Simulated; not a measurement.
Surface energy of the (100) surface of rock-salt TiN in its 1x1 cell (cut with top plane N + Ti, bottom plane N + Ti), outermost plane spacing 2.12 Å in the ideal cut, worked from total energies, which count from the potentials' own zero.

The numbers are results of PBE (plane waves to 420 eV, PAW), not measurements.

Set-up: 20 atoms, N10Ti10, 19.1 Å thick at the start; mesh 12x12x1; 0.1 eV smearing; dipole correction on; all atoms relaxed; held to the start's symmetry, so lower structures may exist; no spin, no spin-orbit, no U.

```json
[
 {"quantity": "slab, N10Ti10", "value": "-28869.6789 eV"},
 {"quantity": "bulk cell, NTi, on the slab's in-plane mesh", "value": "-2887.1086 eV"},
 {"quantity": "area of one face", "value": "9.018 Å²"}
]
```

Task: What surface energy follows, as the mean over the slab's two faces?

Result: the slab holds N = 10 bulk cells, so E(slab) − N·E(bulk) = 1.408 eV (taken from the unrounded energies, so the last digit differs from that of the listed ones). Divided by 2A = 18.04 Å² this is 78.0 meV/Å², and with 1 eV/Å² = 16.02 J/m², γ = 1.25 J/m².
